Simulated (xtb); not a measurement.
xtb 6.7.1, GFN2-xTB: Mn(OMe)(fmdH)(dme) (C[O][Mn]12([NH]C=[NH]->1)<-[O](C)CC[O]->2C), charge 0, multiplicity 6, 28 atoms. The geometry is a generated start, not checked to be a minimum at this level.

- run flags: --grad
- method: GFN2-xTB
- --acc: 1 (default)
- --etemp (K): 300 (default)
- basis functions: 70
- valence electrons: 75

```xyz
28

Mn    -0.7687    -0.5182     0.3510
O     -1.5210    -0.2943    -1.3937
C     -2.3029    -0.2309    -2.5085
H     -2.9921     0.6323    -2.4707
H     -1.6857    -0.1247    -3.4225
H     -2.9167    -1.1414    -2.6260
C     -2.1146    -1.4843     2.3135
N     -1.3297    -2.2513     1.5939
N     -2.0461    -0.1851     2.1262
H     -2.7985    -1.9134     3.0659
H     -1.4337    -3.2434     1.7739
H     -2.6886     0.3495     2.7007
C      0.0169     2.6923     0.3184
O      0.6312     1.4690     0.6740
C      1.9540     1.3472     0.1929
C      2.4488    -0.0395     0.6140
O      1.6219    -1.0687     0.1123
C      1.9344    -1.4765    -1.2115
H     -0.9845     2.6622     0.7474
H     -0.0533     2.7985    -0.7702
H      0.5824     3.5378     0.7312
H      2.5949     2.1267     0.6337
H      1.9724     1.4537    -0.9028
H      2.3791    -0.1150     1.7044
H      3.4897    -0.1874     0.2933
H      1.7826    -0.6729    -1.9382
H      1.2544    -2.2965    -1.4402
H      2.9735    -1.8256    -1.2626
```

Charge 0 and multiplicity 6 are set for this test and not shown to be the ground state. GFN-xTB has no spin term: --uhf 5 sets the occupations alone.

One run each on 1 thread. Values of broydamp tried: 0.02, 0.05, 0.1, 0.2, 0.4 (default), 0.6, 0.8, 1.

**Question.** Predict the course of the SCC iterations along this series.

**Answer.** Fewest SCC iterations, within one of each other: 0.2 with 15, 0.4 (default) with 15, 0.6 with 15, 0.8 with 16. The count rises to 27 at 0.02. All converge to one solution.

```
broydamp       SCC iterations            end
-------------  --------------  -------------
0.02                       27  same solution
0.05                       21  same solution
0.1                        17  same solution
0.2                        15  same solution
0.4 (default)              15  same solution
0.6                        15  same solution
0.8                        16  same solution
1                          17  same solution
```
